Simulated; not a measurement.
## The (11-20) surface of alpha Ga2O3 (a metastable polymorph) in its 1x1 cell (cut with top plane 3 O, bottom plane 3 O), relaxed from an ideal cut (the real face may reconstruct), outermost plane spacing 0.23 Å in the ideal cut (one of several cuts of this face), with 6 O a cell over the bulk's ratio, from a spin-polarised start

Calculation: PBE (plane waves to 420 eV, PAW).

Slab: 46 atoms, Ga16O30, 11.1 Å thick at the start; k 5x4x1, smearing 0.025 eV, dipole-corrected; all atoms relaxed; held to the start's symmetry, so lower structures may exist; spin-polarised from one start with parallel moments (other orders not tried), ending with about 12.0 μB a cell, a value that depends on the mesh; orders that need a larger cell were not tried, no spin-orbit, no U. The slab shows no gap over 0.04 eV on its mesh.

* **work function of the top face**: 8.56 eV
* **ionisation potential (bulk valence edge below the top vacuum level)**: 8.74 eV
* **energy released by relaxation**: 0.71 eV
* **cost**: about 3 core-hours (a rough figure)
